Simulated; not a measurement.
Take Mg in the hcp (Mg type) structure (space group P6_3/mmc, No. 194; a = 3.175 Å, c = 5.163 Å; relaxed with 0.1 eV smearing on a 21×21×11 k-mesh) as the base. Axes: x lies along a and z along c of the hexagonal cell.

All numbers come from PBEsol, spin-orbit coupling left out.

For the base:

The shortest interatomic distance is 3.166 Å and the pressure is 0.0 GPa.

The change: tensile biaxial strain of 3.00 % in the plane normal to [001], as in epitaxy on a mismatched substrate; the out-of-plane cell vector and the atoms relax.

Task: Estimate the effect on the shortest interatomic distance and pressure.

Result: The shortest interatomic distance falls by 0.007 Å (3.166 Å → 3.159 Å); the pressure (mean of the normal stresses, compression positive) goes from zero to -1.3 GPa. Read the change in distance as close to none: it is no larger than the scatter from k-mesh and smearing (with 0.05 eV on a 17×17×9 mesh, the unstrained cell relaxes to a = 3.167 Å, c = 5.189 Å).

Stability against distortions was not tested.
